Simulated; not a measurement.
Consider KNbO3 (space group P4mm, No. 99).

```
CELL_PARAMETERS angstrom
      3.97534     0.00000     0.00000
      0.00000     3.97534     0.00000
      0.00000     0.00000     4.10753
ATOMIC_POSITIONS crystal
  Nb 0.50000 0.50000 0.45237
  K  0.00000 0.00000 0.93526
  O  0.50000 0.50000 0.90159
  O  0.50000 0.00000 0.40839
  O  0.00000 0.50000 0.40839
```

Level of theory: r2SCAN (plane waves to 500 eV, PAW, no SOC).

For the base:

- Gap between the host's bands: 2.00 eV

It is then changed as follows: 0.454 electrons added to each cell, a density of 7.0×10^21 cm⁻³, with a uniform compensating background at fixed cell and a 300 K Fermi–Dirac width.

### Question
What happens to the gap character?

### Answer
The gap character is indirect, A → Γ.

### Question
What does the calculation give for the gap between the host's bands after the change?

### Answer
The gap between the host's bands rises by 0.284 eV to 2.29 eV.

Charged cell with a jellium background: band edges are those of the host's band count, energies are not comparable with the neutral cell, and many-body gap narrowing is missing. Whether these cells are dynamically stable was not tested. This is not the structure that KNbO3 has at room temperature and ambient pressure. k-point labels follow each cell's own Brillouin zone.

The program is a quantum-chemistry and plane-wave code.
